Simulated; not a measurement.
Consider a (111) superlattice of 4 double layers of CdTe and 5 of HgSe (both in the zinc blende type), in-plane lattice that of CdTe; the cell holds Cd4Te4Hg5Se5.

Methods: PBE (plane waves to 420 eV, PAW); HSE06 (plane waves to 420 eV, PAW); HSE06 with spin-orbit coupling (plane waves to 420 eV, PAW). Geometries and values that name no level are of the first. Values not marked SOC have no spin–orbit coupling. Its k-point mesh 9×9×1, Fermi–Dirac width 0.01 eV. HSE06 ran on meshes of its own (6×6×1); its edges and gaps are taken over the mesh and over extra points off it, mostly where PBE has its edges.

Task: Predict its period and gap.

Result: 
- period: 32.60 Å
- in-plane lattice vector: 4.681 Å
- strain of bulk HgSe held on this lattice, in plane and along the normal: +5.75 %, then -4.05 %
- PBE gap of the superlattice over the mesh and listed points off it: under 0.05 eV
- slope of the mean potential energy in CdTe: +0.3 MV/cm × e
- slope of the mean potential energy in HgSe: -0.7 MV/cm × e
- HSE06 gap of the superlattice over the mesh and listed points off it: under 0.05 eV
- HSE06+SOC gap of the superlattice over the mesh and listed points off it: 0.07 eV
